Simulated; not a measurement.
## W, response to strain

The parent structure is W in the bcc (W type) structure (space group Im-3m, No. 229; a = 3.184 Å; relaxed with 0.1 eV smearing). Axes: x, y, z lie along the cube axes.

Strains are applied to the cell and any free atomic positions relax; under biaxial strain the out-of-plane vector relaxes too.

Computed with PBE, no spin-orbit coupling.

Candidates:
(a) isotropic strain −5.83 %
(b) strain tensor (xx, yy, zz, yz, xz, xy) = (+0.36, −2.30, −0.50, +1.43, +0.75, +1.38) %
(c) uniaxial strain ε_zz = +5.38 %
(d) biaxial strain −4.64 %, plane normal [001], relaxed out of plane
(e) tensor shear ε_xz = +2.32 %

Notes on the quantities. energy relative to the base: free energy F.

Task: Order them by energy relative to the base, lowest first.

Result: (e) tensor shear ε_xz = +2.32 % (+15 meV/atom), (b) strain tensor (xx, yy, zz, yz, xz, xy) = (+0.36, −2.30, −0.50, +1.43, +0.75, +1.38) % (+29 meV/atom), (c) uniaxial strain ε_zz = +5.38 % (+66 meV/atom), (d) biaxial strain −4.64 %, plane normal [001], relaxed out of plane (+127 meV/atom), (a) isotropic strain −5.83 % (+0.563 eV/atom)

Stability against distortions was not tested. All final runs are without spin polarisation.
